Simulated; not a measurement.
Start from Tl in the hcp (Mg type) structure (space group P6_3/mmc, No. 194).

```
CELL_PARAMETERS angstrom
      3.51996     0.00000     0.00000
     -1.75998     3.04838     0.00000
      0.00000     0.00000     5.60163
ATOMIC_POSITIONS crystal
  Tl 0.33333 0.66667 0.75000
  Tl 0.66667 0.33333 0.25000
```

All numbers come from r2SCAN (plane waves to 500 eV, PAW, no spin-orbit coupling).

Base values:

The c/a ratio comes out as 1.591 and the lattice parameter a is 3.520 Å.

Modification: a hydrostatic pressure of 7 GPa.

How does this affect the c/a ratio and lattice parameter a?

The c/a ratio rises by 0.0205, from 1.591 to 1.612; the lattice parameter a drops by 0.184 Å, from 3.520 Å to 3.336 Å.

Load acts through the strain it causes; cell and atoms are relaxed under it. Both cells use a 15×15×9 k-mesh. The c/a ratio is soft and sensitive to the mesh: at zero pressure, a coarser 11×11×6 mesh shifts it by an amount comparable to the rise given here, so that rise is uncertain. The drop in a is far larger than such shifts. Whether these cells are dynamically stable was not tested. No other phases were tried under pressure.

The program is a quantum-chemistry and plane-wave code.
